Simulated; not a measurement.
Band structure of Si₂W (P1, 3 atoms in the cell).

```
CELL_PARAMETERS angstrom
     -1.60736     1.60736     3.90103
      1.60736    -1.60736     3.90103
      1.60736     1.60736    -3.90103
ATOMIC_POSITIONS crystal
  Si 0.33363 0.33916 0.00222
  Si 0.66594 0.66311 0.99620
  W  0.00044 0.99773 0.00159
```

Method of the run: PBE, PAW files (plane waves).

Settings: basis.ecutwfc = 30.9 Ry; kpoints.mp_grid.grid = 7 7 9; hamiltonian.xc = pbe; hamiltonian.pseudopotentials = {kind: paw} (an earlier, softer set of the program's PAW files); scf.occupations.method = fermi_dirac; scf.occupations.width = 0.0073 Ry; kpoints.band_path.npoints = 8.

The starting cell comes from a database of computed structures (which also holds hypothetical and non-ambient phases and stackings), without a prior relaxation at this level. Its atoms were displaced at random from the sites of space group no. 139. Spin-orbit coupling is off. Spin polarisation is off.

Levels in eV from the Fermi level, bands 8 to 14:
```tsv
point	8	9	10	11	12	13	14
Γ	-3.31	-2.86	-2.86	0.62	2.75	2.93	3.09
X	-5.48	-5.02	-3.22	-1.73	2.86	3.00	3.16
Y	-5.14	-4.06	-3.08	-2.30	2.03	2.16	3.08
S	-3.05	-2.70	-2.42	-0.32	1.82	2.53	3.53
Z	-2.59	-0.86	-0.86	-0.47	-0.47	0.80	4.59
S1	-3.05	-2.70	-2.42	-0.32	1.82	2.53	3.53
N	-4.85	-2.78	-2.76	-0.44	2.70	2.72	4.00
P	-6.56	-3.00	-2.40	-2.39	0.13	3.00	3.63
Y1	-5.14	-4.06	-3.08	-2.30	2.03	2.16	3.08
```

Bands cross the Fermi level along this path, so the cell is metallic at this level.

Keys are those of the program.
